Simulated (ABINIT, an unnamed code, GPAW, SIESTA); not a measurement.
## Mg3Sb2 (P-3m1, 5 atoms in the cell) computed with different codes at matched settings

Self-consistent single point.

```
Mg3Sb2
1.0
    2.28000    -3.94908     0.00000
    2.28000     3.94908     0.00000
    0.00000     0.00000     7.23000
Mg Sb
3 2
Direct
  0.00000   0.00000   0.00000
  0.33333   0.66667   0.63400
  0.66667   0.33333   0.36600
  0.33333   0.66667   0.22800
  0.66667   0.33333   0.77200
```

Shared settings, as the unnamed code writes them: kpoints.mp_grid.grid = 2 2 1; scf.occupations.method = fermi_dirac; scf.occupations.width = 0.02 eV. Potentials and cutoffs stand in the table.

```tsv
code	model	pressure (GPa)	largest force (eV/Å)	cutoff
unnamed code	PBE, default PAW files	1.79	0.142	default
ABINIT	PBE, norm-conserving pseudopotentials (PseudoDojo nc-sr-05 PBE standard)	1.82	0.142	1143 eV
SIESTA	GGA PBE, numerical atomic orbitals DZP, PseudoDojo PBE standard norm-conserving potentials (rewritten from UPF to PSML)	4.48	0.030	grid 350 Ry
GPAW	PBE, GPAW PAW datasets PBE (gpaw-data 1.0.1)	1.67	0.167	800 eV
```

On the unnamed code's run: spin-orbit coupling is off.

The spread over the programs that give each value: pressure within 2.81 GPa; largest force within 0.137 eV/Å.

SIESTA uses small atom-centred bases, whose incompleteness enters pressures, forces and empty levels differently from a plane-wave cutoff. The unnamed code's pressure is given at a fixed set of plane waves, as the other plane-wave codes print theirs. In the pressure, SIESTA (by 2.69) lies more than 1 GPa from the median of the plane-wave programs. In the force vectors, SIESTA (by 0.172) lies more than 0.08 eV/Å from the median of the plane-wave programs.

On the base mesh (5 5 3) the same programs gave: the unnamed code pressure 1.09 GPa; ABINIT pressure 1.12 GPa; GPAW pressure 0.97 GPa; SIESTA pressure 3.32 GPa.

The values differ from the base mesh's, so the mesh still matters here: the table compares the programs at equal settings.

The starting cell has typed, rounded lattice constants, without a prior relaxation at this level.

Left out of this page: CP2K (on another mesh); Elk (not drawn, or without a comparable value).

Keys are those of the unnamed code.
